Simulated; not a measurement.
Starting structure for Zr on the 1x1 (110) surface of bcc Mo, one in a 2x2 cell, started at the site 'hollow Mo-Mo-Mo'.

```xyz
17
Lattice="5.4747 0.0000 0.0000 -1.8249 5.1616 0.0000 0.0000 0.0000 26.0000" Properties=species:S:1:pos:R:3 pbc="T T T"
Mo     0.9124     1.2904     9.7315
Mo     0.0000     3.8712     9.7315
Mo     3.6498     1.2904     9.7315
Mo     2.7373     3.8712     9.7315
Mo     0.0000     0.0000    11.8730
Mo    -0.9124     2.5808    11.8730
Mo     2.7373     0.0000    11.8730
Mo     1.8249     2.5808    11.8730
Mo     0.9124     1.2904    14.1270
Mo     0.0000     3.8712    14.1270
Mo     3.6498     1.2904    14.1270
Mo     2.7373     3.8712    14.1270
Mo     0.0000     0.0000    16.2685
Mo    -0.9124     2.5808    16.2685
Mo     2.7373     0.0000    16.2685
Mo     1.8249     2.5808    16.2685
Zr     0.4562     1.6130    19.2085
```

All values below come from PBE (plane waves to 420 eV, PAW).

Slab: 17 atoms, 6.5 Å thick at the start under the adsorbate (thin: gaps and levels are the slab's own); k 6x6x1, smearing 0.1 eV, dipole-corrected; 8 atoms held, the rest relaxed; symmetry of the start imposed; spin-polarised, no spin-orbit, no U, no dispersion correction. Held atoms (counted from 1): 1, 2, 3, 4, 5, 6, 7, 8.

Which atoms move most when this structure relaxes, how far, and what energy is gained?

the energy falls by 2.38 eV. At the end it is bonded to 4 Mo. In PBE it is, or lies within 0.03 eV of, the lowest of the starts that converged. Moves over a fifth of the largest (Å, atoms counted from 1):

| atom | Δx | Δy | Δz |
|---|---|---|---|
| Zr17 | 0.45 | -0.32 | -0.85 |

Path of the relaxation:

```
step  E − E_final (eV)  largest force component (eV/Å)
----  ----------------  ------------------------------
1                2.376                           2.990
2                1.580                           3.279
3                0.842                           2.977
4                0.308                           1.640
5                0.112                           1.016
6                0.031                           0.449
7                0.003                           0.105
8                0.000                           0.022
```
